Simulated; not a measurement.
**Cohesive energy of Ti3Al (P-6m2, No. 187; start mp-1217072; another space group than a measured phase of this formula) at several levels of theory**

No measured value is used here.

```json
[
 {"level (code)": "LDA", "value (eV/atom)": "5.96", "cell (Å³/atom)": "16.04"},
 {"level (code)": "PBEsol", "value (eV/atom)": "5.45", "cell (Å³/atom)": "16.59"},
 {"level (code)": "r²SCAN", "value (eV/atom)": "___", "cell (Å³/atom)": "17.01"}
]
```

Question: What belongs in the gaps?

Answer: 
- r²SCAN, value (eV/atom): 4.54

LDA, PBEsol, r²SCAN: the crystal's run has no spin polarisation, so it can have missed a magnetic state. The free atoms are spin-polarised: Ti has a moment of about 4 μB under PBEsol and r²SCAN and 3.26 μB, with fractional occupations, under LDA, while the real atom's ground state is a triplet (3d²4s²). The cohesive energies rest on these atomic states. LDA, PBEsol, r²SCAN: the relaxation could not lower the start's symmetry, so the cell can be a saddle point above a distorted one. Each level is taken at its own relaxed cell. Cutoffs differ between the levels. The program's density-functional and Hartree–Fock values are scalar-relativistic unless marked +SOC, with PAW data made under PBE.

A start named mp-… is a Materials Project structure, which can be a computed phase never made.
